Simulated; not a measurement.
H interstitial started on O in an ordered model of crystalline InGaZnO4 (ordered Ga and Zn layers)

Method: PBE, PAW (plane waves to 420 eV). Cell: 189 sites, 3×3×1 repeats of a cell of 21 atoms; final energies on a 2×2×1 Γ-centred mesh. Site at the start: bound to O(2), open side. Energies of charged states are corrected for periodic images (point charge plus alignment at distant sites). Dielectric constants: PBE linear response of the host. Host gap at this level: 1.11 eV. A cell of this size leaves errors of a few tenths of an eV. PBE underestimates the host's gap, which shifts levels and can delocalise carriers. Spin–orbit coupling is left out, which matters little here. Each state is the lowest found from its start.

The name describes the start; the neighbours show where the atoms ended.

Charges with a result: +1, 0, −1. Others weren't obtained, and one of them could lie lower, also by skipping a charge.

```json
[
 {"charge": "+1", "moment (μB)": "not spin-polarised", "point group": "Cs", "largest move off a lattice site (Å)": "0.45", "neighbours of the last H atom of the defect at the end (Å)": "O 0.98, Zn 2.24, O 2.33, O 2.34, In 2.45, In 2.45", "image correction with alignment (eV)": "0.08"},
 {"charge": "0*", "moment (μB)": "quenched", "point group": "Cs", "largest move off a lattice site (Å)": "0.46", "neighbours of the last H atom of the defect at the end (Å)": "O 0.98, Zn 2.24, O 2.33, O 2.34, In 2.45, In 2.46", "image correction with alignment (eV)": "–"},
 {"charge": "−1*", "moment (μB)": "not spin-polarised", "point group": "–", "largest move off a lattice site (Å)": "0.46", "neighbours of the last H atom of the defect at the end (Å)": "O 0.98, Zn 2.24, O 2.32, O 2.33, In 2.46, In 2.46", "image correction with alignment (eV)": "–"}
]
```

* At this level the carrier isn't localised at the defect: at charge 0 electrons occupy the conduction band; at charge −1 electrons occupy the conduction band. Such a state is shallow or no state of the defect, and this cell gives it no level.

Point groups are those of the whole cell at tolerances of 0.03 and 0.1 Å ("near" where only the looser one holds); none is given for unsettled states.

Starting moments that weren't kept: charge 0 began with 1 μB and ended with 0.0.

Not the lowest form: the same atoms on another site or from another start ended lower, by 0.24 eV at charge +1.

Flagged in the runs: a doubtful potential alignment, a host whose relaxation on this sampling wasn't shown to rest, a strain field that reaches the edge of the cell.
